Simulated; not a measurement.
A structure of (LuN)15/(HfC)3 rock salt (001) superlattice on HfC off equilibrium:

```
CELL_PARAMETERS angstrom
      3.28933     0.00000     0.00000
      0.00000     3.28933     0.00000
      0.00000     0.00000    43.06090
ATOMIC_POSITIONS crystal
  Lu 0.00000 0.00000 0.00081
  N  0.50000 0.50000 0.00021
  Lu 0.50000 0.50000 0.05645
  N  0.00000 0.00000 0.05649
  Lu 0.00000 0.00000 0.11221
  N  0.50000 0.50000 0.11219
  Lu 0.50000 0.50000 0.16803
  N  0.00000 0.00000 0.16802
  Lu 0.00000 0.00000 0.22385
  N  0.50000 0.50000 0.22386
  Lu 0.50000 0.50000 0.27970
  N  0.00000 0.00000 0.27971
  Lu 0.00000 0.00000 0.33555
  N  0.50000 0.50000 0.33556
  Lu 0.50000 0.50000 0.39141
  N  0.00000 0.00000 0.39141
  Lu 0.00000 0.00000 0.44727
  N  0.50000 0.50000 0.44726
  Lu 0.50000 0.50000 0.50312
  N  0.00000 0.00000 0.50311
  Lu 0.00000 0.00000 0.55897
  N  0.50000 0.50000 0.55896
  Lu 0.50000 0.50000 0.61479
  N  0.00000 0.00000 0.61480
  Lu 0.00000 0.00000 0.67062
  N  0.50000 0.50000 0.67063
  Lu 0.50000 0.50000 0.72637
  N  0.00000 0.00000 0.72633
  Lu 0.00000 0.00000 0.78201
  N  0.50000 0.50000 0.78261
  Hf 0.50000 0.50000 0.83704
  C  0.00000 0.00000 0.83766
  Hf 0.00000 0.00000 0.89141
  C  0.50000 0.50000 0.89141
  Hf 0.50000 0.50000 0.94578
  C  0.00000 0.00000 0.94516
```

Method: PBE (plane waves to 420 eV, PAW). Scalar-relativistic, without spin–orbit coupling. Its k-point mesh 11×11×1, Fermi–Dirac width 0.05 eV.

Problem. What forces act on the atoms (eV/Å, in the order given), and what is the pressure?

Solution. 
```csv
atom,Fx,Fy,Fz
Lu1,0.000,0.000,0.053
N2,0.000,0.000,-0.061
Lu3,0.000,0.000,0.042
N4,0.000,0.000,-0.053
Lu5,0.000,0.000,0.060
N6,0.000,0.000,-0.047
Lu7,0.000,0.000,0.013
N8,0.000,0.000,-0.019
Lu9,0.000,0.000,0.019
N10,0.000,0.000,-0.015
Lu11,0.000,0.000,0.006
N12,0.000,0.000,-0.007
Lu13,0.000,0.000,0.004
N14,0.000,0.000,-0.003
Lu15,0.000,0.000,0.000
N16,0.000,0.000,0.000
Lu17,0.000,0.000,-0.004
N18,0.000,0.000,0.003
Lu19,0.000,0.000,-0.006
N20,0.000,0.000,0.007
Lu21,0.000,0.000,-0.019
N22,0.000,0.000,0.015
Lu23,0.000,0.000,-0.013
N24,0.000,0.000,0.019
Lu25,0.000,0.000,-0.060
N26,0.000,0.000,0.047
Lu27,0.000,0.000,-0.042
N28,0.000,0.000,0.053
Lu29,0.000,0.000,-0.053
N30,0.000,0.000,0.061
Hf31,0.000,0.000,0.108
C32,0.000,0.000,-0.101
Hf33,0.000,0.000,0.000
C34,0.000,0.000,0.000
Hf35,0.000,0.000,-0.108
C36,0.000,0.000,0.101
```

Pressure: 5.87 GPa.
